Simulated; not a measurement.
## Formation enthalpy of some intermetallic compounds

Method: BLYP in the unnamed code (PAW). References are measured values at room or unstated temperature, uncorrected unless marked, so that the deviations hold thermal and zero-point effects besides the level's error.

Values in eV/atom.

| solid | reference | BLYP | deviation (eV/atom) |
|---|---|---|---|
| L1₀ (CuAu-type) CuAu | -0.093 | -0.049 | +0.044 |
| ZrAl3 (I4/mmm, No. 139) | -0.502 | -0.479 | +0.023 |
| CsCl-type FeAl | -0.260 | -0.303 | -0.043 |
| TiAl3 (I4/mmm, No. 139) | -0.379 | -0.388 | -0.009 |
| CsCl-type NiAl | -0.640 | -0.641 | -0.001 |
| L1₀ (CuAu-type) TiAl | -0.38 | -0.404 | -0.024 |

Over these 6 solids the mean deviation is -0.002 eV/atom, the mean absolute deviation 0.024 eV/atom (median 0.024 eV/atom), and the worst case L1₀ (CuAu-type) CuAu at +0.044 eV/atom; the value is too low in 4 of 6 cases.

Spin–orbit coupling is left out, also for the solids with elements from indium on (L1₀ (CuAu-type) CuAu); its size isn't shown.

Formation is from the elements' reference phases, gases as molecules.

Differences are worked out from the printed values.

Each level is taken at its own relaxed cell. Caveats: an element that serves as reference has a cell well above its measured volume (L1₀ (CuAu-type) CuAu); the cell is over a tenth larger than the published one: the level's own overestimate first of all, though another phase or state, or a fault of the published cell, is possible (L1₀ (CuAu-type) CuAu). The unnamed code's density-functional and Hartree–Fock values are scalar-relativistic unless marked +SOC, with PAW data made under PBE.

The six compounds were run without spin polarisation, the reference elements Fe and Ni as ferromagnets. Semilocal functionals usually make CsCl-type FeAl ferromagnetic, so its value here may not be that of the level's lowest state; a magnetic state lower in energy would make it more negative still.

Not in this set, of the intermetallic compounds with a reference value in our tables and a result at some level: 161 for no value at BLYP (not run, a failed fit, an unstable or unbound cell, or a value held back for tests); 67 for a reference of another kind, counted apart; 1 for a run that ended without the magnetic order (BLYP). These can be a level's best or worst cases. At least 24 more with a reference value are held back for tests. Solids without a released value at any level aren't counted. Sums of energies from LAMMPS, tight-binding programs and other DFT programs aren't taken. Layered and molecular crystals are counted apart.

References as tabulated in Wang et al. (2021), doi:10.1038/s41598-021-94550-5; Nepal et al. (2019), arXiv:1905.09348; Zope and Mishin (2003), arXiv:cond-mat/0306298.

The unnamed code is a program for electronic structure.
